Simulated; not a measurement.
Start from TaN in the rock salt structure (space group Fm-3m, No. 225; relaxed with 0.1 eV smearing).

```
TaN
1.0
    0.00000     2.20825     2.20825
    2.20825     0.00000     2.20825
    2.20825     2.20825     0.00000
N Ta
1 1
Direct
  0.00000   0.00000   0.00000
  0.50000   0.50000   0.50000
```

Cartesian axes are those of the cell as printed.

Method: DFT with PBE, PAW potentials and a 420 eV plane-wave cutoff, scalar-relativistic without spin-orbit coupling, earlier PAW set.

Strains are applied to the cell and any free atomic positions relax; under stress the whole cell relaxes.

One change was made to it. Results:

```json
[
 {"quantity": "energy relative to the base (free energy F)", "base": "0 meV/atom", "after": "+0.5 meV/atom"},
 {"quantity": "volume per atom", "base": "10.77 Å³", "after": "10.80 Å³"}
]
```

Problem. What was done to the base?
(A) uniaxial stress, 3 GPa tension along z
(B) isotropic strain −1.91 %
(C) strain tensor (xx, yy, zz, yz, xz, xy) = (+0.45, −0.19, −1.74, +0.90, −0.20, −0.33) %

Solution. A, uniaxial stress, 3 GPa tension along z. For comparison, the energy relative to the base in the other runs: strain tensor (xx, yy, zz, yz, xz, xy) = (+0.45, −0.19, −1.74, +0.90, −0.20, −0.33) % gives +8.9 meV/atom; isotropic strain −1.91 % gives +39 meV/atom.

Stability under load was not tested beyond the relaxation. All final runs are without spin polarisation. This is not the structure that TaN has at room temperature and ambient pressure.
